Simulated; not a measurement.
## Short convergence ladders for the (100) slab of CaO (cut from a parent of space group no. 225; 8 atoms in the cell)

```yaml
crystal:
  lattice:
    - [3.41139, 0.00000, 0.00000]
    - [-3.41139, 3.41139, 0.00000]
    - [0.00000, 0.00000, 21.23662]
  atoms:
    - { symbol: Ca, position: [0.00000, 0.00000, 0.44321] }
    - { symbol: Ca, position: [0.00000, 0.50000, 0.32962] }
    - { symbol: Ca, position: [0.00000, 0.00000, 0.67038] }
    - { symbol: Ca, position: [0.00000, 0.50000, 0.55679] }
    - { symbol: O, position: [0.00000, 0.00000, 0.32962] }
    - { symbol: O, position: [0.00000, 0.50000, 0.44321] }
    - { symbol: O, position: [0.00000, 0.00000, 0.55679] }
    - { symbol: O, position: [0.00000, 0.50000, 0.67038] }
```

Base method: PBE (plane waves, PAW).

Base settings: basis.ecutwfc = 420 eV; kpoints.mp_grid.grid = 9 9 1; hamiltonian.xc = pbe; hamiltonian.pseudopotentials = {kind: paw} (the program's default PAW files); scf.occupations.method = fermi_dirac; scf.occupations.width = 0.02 eV.

The count of work is k-points × plane waves × bands × iterations; it is no time. 

**The k-point mesh**

Only quantities that move along the ladder and can be compared are tabulated.

| kpoints.mp_grid.grid | free energy less the last step's (meV/atom) | largest difference of a force vector from the last step's (eV/Å) | count of work / last |
|---|---|---|---|
| 3 3 1 | 6.12 | 0.009 | 0.033 |
| 4 4 1 | 0.86 | 0.002 | 0.066 |
| 5 5 1 | 0.12 | 0.000 | 0.066 |
| 6 6 1 | 0.04 | 0.000 | 0.11 |
| 7 7 1 | 0.01 | 0.000 | 0.11 |
| 8 8 1 | 0.00 | 0.000 | 0.16 |
| 9 9 1 | 0.00 | 0.000 | 0.16 |
| 10 10 1 | 0.02 | 0.000 | 0.26 |
| 12 12 1 | 0.00 | 0.000 | 0.31 |
| 13 13 1 | 0.00 | 0.000 | 0.35 |
| 16 16 1 | 0.00 | 0.000 | 0.49 |
| 18 18 1 | 0.01 | 0.000 | 0.60 |
| 22 22 1 | 0.01 | 0.000 | 0.86 |
| 25 25 1 | 0.00 | 0.000 | 1.0 |

Coarsest kpoints.mp_grid.grid that holds the free energy within 0.5 meV/atom of the last step, with all finer ones: 5 5 1, at 0.066 of the last step's count of work; the step before is off by 0.86 meV/atom.

Coarsest kpoints.mp_grid.grid that holds the forces within 0.005 eV/Å of the last step, with all finer ones: 4 4 1, at 0.066 of the last step's count of work; the step before is off by 0.009 eV/Å.

**The depth of the slab**

On a (100) slab of CaO (cut from a parent of space group no. 225; 4 atoms in the cell), and deeper slabs.

The mesh stays at the base's, so the ladder's end is converged at best in this setting alone.

Only quantities that move along the ladder and can be compared are tabulated.

```csv
atoms,gap on the mesh (eV),count of work / last
4,2.639,0.058
8,2.918,0.17
12,2.985,0.37
16,3.000,0.51
20,3.004,0.84
24,3.005,1.0
```

Smallest size that holds the gap on the mesh within 0.1 eV of the last step, with all finer ones: 8, at 0.17 of the last step's count of work; the step before is off by 0.37 eV.

On the base run: the starting cell has typed, rounded lattice constants, without a prior relaxation at this level. The slab is cut from that crystal, and its faces are unrelaxed. Its lattice was rescaled by up to half a per cent. Spin polarisation is off, though cut faces can carry moments; a gap of a slab can lie between surface states.

Keys are those of the program.
